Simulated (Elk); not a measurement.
## Several settings converged on CuAu (P4mm, 2 atoms in the cell)

```xyz
2
Lattice="2.8140 0.0000 0.0000 0.0000 2.8140 0.0000 0.0000 0.0000 3.6883" Properties=species:S:1:pos:R:3 pbc="T T T"
Cu     0.0000     0.0000     0.0500
Au     1.4070     1.4070     1.8442
```

Base method: PBEsol, all-electron FP-LAPW, Elk's shipped species files, APW+lo basis with extra local orbitals (Elk).

Base settings: xctype = 22; rgkmax = 7.5; swidth = 0.00367493 Ha; ngridk = 5 5 4; gmaxvr = 14 1/bohr; nxlo = 2; lorbcnd = true; rmtscf = 0.89; lmaxi = 2; maxscl = 100.

**The k-point mesh**

Only quantities that move along the ladder and can be compared are tabulated.

| ngridk | free energy less the last step's (meV/atom) |
|---|---|
| 2 2 2 | 996.84 |
| 3 3 2 | -227.69 |
| 3 3 3 | -168.64 |
| 4 4 3 | 74.18 |
| 5 5 4 | -67.82 |
| 6 6 5 | 0.00 |

Coarsest ngridk that holds the free energy within 5 meV/atom: not settled: the last two steps still differ by 68 meV/atom, over half the tolerance, so the ladder does not show it.

**Shifted k-point meshes**

In this ladder: vkloff = 0.5 0.5 0.5.

Only quantities that move along the ladder and can be compared are tabulated.

| ngridk | free energy less the last step's (meV/atom) |
|---|---|
| 2 2 2 | -956.45 |
| 3 3 3 | 233.91 |
| 5 5 4 | 74.02 |
| 8 8 6 | 0.00 |

Coarsest ngridk that holds the free energy within 5 meV/atom: not settled: the last two steps still differ by 74 meV/atom, over half the tolerance, so the ladder does not show it.

On the base run: the starting cell has typed, rounded lattice constants, without a prior relaxation at this level. Its lattice was rescaled by up to half a per cent. One atom was moved a little off its site on purpose. Spin polarisation is off. Values depend on the basis (sphere radii, cutoffs, local orbitals), which need not be converged. Without a gap this mesh is coarse (it stands for a supercell whose shortest vector is 14 Å).
